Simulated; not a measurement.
Defect migration in Li2S (Fm-3m): S vacancy, charge state +2. All values below come from PBE, PAW (plane waves to 420 eV).

Settings: 96 host sites, the relaxed PBE lattice, the Γ point alone, smearing 0.01 eV, spin-restricted, no image-charge correction. Static, classical nuclei. The charge state is imposed; whether it is stable for some Fermi level was not computed. Forms of the defect that were not tried may lie lower.

Barriers: single points on a 2×2×2 k-point mesh shifted by half a step at the bands' geometries.

Relaxed starting cell (atoms counted from 1):

```
CELL_PARAMETERS angstrom
     11.41079     0.00000     0.00000
      0.00000    11.41079     0.00000
      0.00000     0.00000    11.41079
ATOMIC_POSITIONS crystal
  Li 0.12387 0.12404 0.37921
  Li 0.14572 0.14573 0.85352
  Li 0.12528 0.62355 0.37571
  Li 0.12388 0.62011 0.87524
  Li 0.62343 0.12536 0.37566
  Li 0.62004 0.12402 0.87520
  Li 0.62414 0.62427 0.37499
  Li 0.62343 0.62355 0.87388
  Li 0.12528 0.37558 0.37572
  Li 0.12389 0.37903 0.87528
  Li 0.12388 0.87513 0.37922
  Li 0.14547 0.85354 0.85363
  Li 0.62413 0.37487 0.37499
  Li 0.62345 0.37557 0.87388
  Li 0.62345 0.87376 0.37568
  Li 0.61983 0.87517 0.87530
  S  0.99947 0.99961 0.49969
  S  0.99943 0.49950 0.99969
  S  0.99948 0.49955 0.49971
  S  0.49940 0.99957 0.99969
  S  0.49945 0.99958 0.49966
  S  0.49942 0.49954 0.99968
  S  0.49947 0.49959 0.49969
  Li 0.12386 0.37903 0.12417
  Li 0.12529 0.37558 0.62372
  Li 0.14548 0.85332 0.14593
  Li 0.12396 0.87515 0.62024
  Li 0.62338 0.37553 0.12549
  Li 0.62418 0.37491 0.62437
  Li 0.61990 0.87512 0.12412
  Li 0.62346 0.87379 0.62367
  Li 0.14555 0.14572 0.14591
  Li 0.12393 0.12403 0.62024
  Li 0.12384 0.62002 0.12413
  Li 0.12528 0.62358 0.62369
  Li 0.61991 0.12398 0.12412
  Li 0.62346 0.12538 0.62365
  Li 0.62340 0.62353 0.12547
  Li 0.62417 0.62429 0.62438
  S  0.99942 0.24839 0.24853
  S  0.99947 0.24833 0.75091
  S  0.99939 0.75068 0.24855
  S  0.99948 0.75073 0.75082
  S  0.49941 0.24895 0.24909
  S  0.49947 0.24900 0.75027
  S  0.49943 0.75016 0.24907
  S  0.49945 0.75017 0.75029
  Li 0.37884 0.12396 0.12413
  Li 0.37550 0.12540 0.62367
  Li 0.37541 0.62355 0.12547
  Li 0.37478 0.62429 0.62438
  Li 0.85325 0.14569 0.14584
  Li 0.87500 0.12406 0.62025
  Li 0.87497 0.62002 0.12414
  Li 0.87369 0.62357 0.62368
  Li 0.37542 0.37555 0.12547
  Li 0.37480 0.37494 0.62440
  Li 0.37882 0.87510 0.12409
  Li 0.37550 0.87380 0.62367
  Li 0.87496 0.37900 0.12413
  Li 0.87368 0.37556 0.62369
  Li 0.85325 0.85334 0.14579
  Li 0.87510 0.87519 0.62007
  S  0.24820 0.99953 0.24852
  S  0.24831 0.99956 0.75086
  S  0.24885 0.49957 0.24910
  S  0.24886 0.49957 0.75030
  S  0.75062 0.99954 0.24850
  S  0.75060 0.99955 0.75081
  S  0.75001 0.49953 0.24910
  S  0.75007 0.49956 0.75028
  Li 0.37478 0.37490 0.37500
  Li 0.37544 0.37557 0.87390
  Li 0.37545 0.87376 0.37566
  Li 0.37887 0.87512 0.87523
  Li 0.87366 0.37556 0.37570
  Li 0.87499 0.37887 0.87522
  Li 0.87502 0.87514 0.37913
  Li 0.85286 0.85294 0.85309
  Li 0.37541 0.12534 0.37568
  Li 0.37899 0.12403 0.87524
  Li 0.37479 0.62427 0.37500
  Li 0.37542 0.62357 0.87390
  Li 0.87500 0.12400 0.37916
  Li 0.85355 0.14535 0.85374
  Li 0.87364 0.62352 0.37571
  Li 0.87506 0.61992 0.87530
  S  0.24825 0.24837 0.99972
  S  0.24888 0.24900 0.49970
  S  0.24820 0.75075 0.99969
  S  0.24888 0.75017 0.49969
  S  0.75064 0.24831 0.99966
  S  0.75004 0.24898 0.49968
  S  0.75056 0.75067 0.99967
  S  0.75006 0.75016 0.49969
```
Cell charge +2.

End state 1 differs by these moves (Å; atoms that move under 0.08 Å are left out):

```
atom  element     Δx     Δy     Δz
----  -------  -----  -----  -----
1          Li   0.00   0.01  -0.11
2          Li   0.00  -0.48   0.48
4          Li   0.00   0.10  -0.02
10         Li   0.25   0.19   0.23
12         Li  -0.25   0.19   0.23
25         Li   0.23   0.23  -0.23
26         Li  -0.23   0.23  -0.23
32         Li  -0.25  -0.23  -0.19
33         Li   0.25  -0.23  -0.19
41          S   0.00  -2.82   2.82
52         Li   0.25  -0.23  -0.19
53         Li  -0.25  -0.24  -0.20
61         Li  -0.23   0.23  -0.23
62         Li   0.23   0.23  -0.23
63         Li   0.00  -0.06   0.06
77         Li  -0.25   0.20   0.23
79         Li   0.25   0.20   0.24
84         Li   0.00   0.02  -0.11
85         Li   0.00  -0.47   0.47
87         Li   0.00   0.11  -0.02
```

Question: What is the computed forward and backward barriers to end state 1 (PBE, PAW)?

Answer: forward 1.97 eV, backward 1.97 eV; at the saddle point atom 41 has neighbours 2 Li at 2.16, 2 Li at 2.61, 2 Li at 2.65 Å. The program found a first-order saddle point.
